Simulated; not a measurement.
## Response to strain and stress in Ga2S3

The reference is Ga2S3 (space group P-3m1, No. 164; a = 3.568 Å, c = 10.067 Å). Axes: x lies along a and z along c of the hexagonal cell.

Atoms relax in every strained cell; under biaxial strain the out-of-plane vector relaxes, under stress the whole cell.

Method: PBE (PAW, no spin-orbit coupling).

Question: Only one of these changes the space group of the base. Which?
(A) uniaxial strain ε_xx = −0.77 %
(B) isotropic strain −0.92 %
(C) biaxial strain −4.75 %, plane normal [001]
(D) biaxial strain −1.46 %, plane normal [001]

Answer: A, uniaxial strain ε_xx = −0.77 %. Computed: biaxial strain −4.75 %, plane normal [001]: P-3m1 (No. 164); uniaxial strain ε_xx = −0.77 %: C2/m (No. 12); isotropic strain −0.92 %: P-3m1 (No. 164); biaxial strain −1.46 %, plane normal [001]: P-3m1 (No. 164)

Relaxations keep the symmetry of their start, so a distortion to a lower symmetry or another phase is not found. The cell may lie outside the range where this phase exists. Ga2S3 in this structure type is a model phase that may not exist.
